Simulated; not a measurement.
# Mg, alloy series

Consider Mg in the hcp (Mg type) structure (space group P6_3/mmc, No. 194).

```
Mg
1.0
    3.16631     0.00000     0.00000
   -1.58316     2.74211     0.00000
    0.00000     0.00000     5.18817
Mg
2
Direct
  0.33333   0.66667   0.75000
  0.66667   0.33333   0.25000
```

The other end (x = 1) is Al in the hcp (Mg type) structure (space group P6_3/mmc, No. 194; a model cell, its experimental status unchecked): 16.32 Å³/atom, gap zero; this end may not be an ambient phase.

Al replaces a fraction x of Mg; each row is one arrangement (x, atoms in the cell, starting space group or random), fully relaxed.

The values are results of DFT with PBEsol, PAW potentials and a 420 eV plane-wave cutoff, no SOC, earlier PAW set, not measurements.

Notes on the quantities. mixing energy: to 0.01 eV only: unlike meshes or grids; against an end that may be hypothetical.

| variant | volume per atom | mixing energy |
|---|---|---|
| base | 22.52 Å³ | – |
| x(Al) = 0.625, 8 atoms, Pmm2 | 18.22 Å³ | +0.01 eV/atom |
| x(Al) = 0.625, 8 atoms, P3m1 | 18.36 Å³ | +0.04 eV/atom |
| x(Al) = 0.625, 8 atoms, P1 | 18.30 Å³ | +0.02 eV/atom |

Each cell is one ordered arrangement of few atoms, which overstates ordering effects compared with a random alloy. Stability against distortions was not tested. This is not the structure that Al has at room temperature and ambient pressure.
